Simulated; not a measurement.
Base system: ZnAu in the CsCl type structure (space group Pm-3m, No. 221; relaxed with 0.1 eV smearing).

```yaml
crystal:
  lattice:
    - [3.18677, 0.00000, 0.00000]
    - [0.00000, 3.18677, 0.00000]
    - [0.00000, 0.00000, 3.18677]
  atoms:
    - { symbol: Zn, position: [0.50000, 0.50000, 0.50000] }
    - { symbol: Au, position: [0.00000, 0.00000, 0.00000] }
```

Cartesian axes are those of the cell as printed.

The values are results of PBE/PAW, no spin-orbit coupling, not measurements.

Strains are applied to the cell and any free atomic positions relax; under biaxial strain the out-of-plane vector relaxes too.

One change was made to it. Results:

The shortest interatomic distance drops by 0.082 bohr, from 5.215 bohr to 5.133 bohr; the energy goes up by 7.9 meV/atom.

Question: Which of these changes matches the shifts?
(A) biaxial strain −1.25 %, plane normal [111], relaxed out of plane
(B) biaxial strain −2.50 %, plane normal [111], relaxed out of plane
(C) biaxial strain −2.08 %, plane normal [111], relaxed out of plane

Answer: C, biaxial strain −2.08 %, plane normal [111], relaxed out of plane. For comparison, the energy relative to the base in the other runs: biaxial strain −1.25 %, plane normal [111], relaxed out of plane gives +2.9 meV/atom; biaxial strain −2.50 %, plane normal [111], relaxed out of plane gives +11 meV/atom.

Stability against distortions was not tested.
